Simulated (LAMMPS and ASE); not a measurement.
Interatomic potentials scored against PBE on 5 thermal frames of Ru (hcp), 48 atoms, from DFT MD at 1300 K and 0 GPa (started from the crystal; by its diffusion the run was solid).

Reference: DFT, PBE, plane waves, the unnamed code's default PAW set, run with the unnamed code at one k-point, whose own sampling error enters the misses (most for metals); rms force 1.21 eV/Å, static pressure -2.3 GPa, which carries the basis error of a finite cutoff. Potentials ran in LAMMPS and ASE. The MPtrj networks were trained on PBE and PBE+U, and their training set holds relaxations of crystals, many of these compositions among them. Potentials trained on another functional, or fitted to measurement, also carry the gap between that and the reference.

- SevenNet-l3i5: SevenNet-l3i5, trained on MPtrj
- CHGNet 0.3.0: CHGNet 0.3.0, trained on MPtrj (PBE and PBE+U)
- SevenNet-0: SevenNet-0, trained on MPtrj
- fitted Lennard-Jones: Lennard-Jones 12-6 pair potential, with sigma and epsilon fitted to these very forces
- CHGNet r2SCAN: CHGNet transfer-learned on r2SCAN data

| potential | force RMSE (eV/Å) | RMSE over rms force | force correlation | relative energy RMSE (meV/atom) | static pressure miss (GPa) |
|---|---|---|---|---|---|
| fitted Lennard-Jones | 0.40 | 0.33 | 0.94 | 7.1 | +17.7 |
| SevenNet-l3i5 | 0.51 | 0.42 | 0.94 | 6.4 | +3.3 |
| CHGNet 0.3.0 | 0.64 | 0.53 | 0.94 | 11 | +1.9 |
| SevenNet-0 | 0.74 | 0.61 | 0.84 | 9.5 | +1.8 |
| CHGNet r2SCAN | 0.83 | 0.69 | 0.93 | 13 | -7.3 |
